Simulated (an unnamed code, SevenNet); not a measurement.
For 1T (CdI2-type) CaI2, the machine-learned potential SevenNet-0 (trained on PBE and PBE+U data) gives:

- lattice constant a = 4.579 Å
- c axis length = 7.626 Å

### Question
What does r²SCAN-D4 in the unnamed code (PAW) give for the same quantities?

### Answer

- lattice constant a: 4.490 Å (falls by 1.9 %)
- lattice parameter c: 7.055 Å (falls by 7.5 %)

Changes are worked out from the printed values.

Unless a cell is named, each level is at its own relaxed cell (SevenNet-0 46.17, r²SCAN-D4 41.06 Å³/atom).

The unnamed code's density-functional and Hartree–Fock values are scalar-relativistic unless marked +SOC, with PAW data made under PBE.

The unnamed code is a first-principles code.
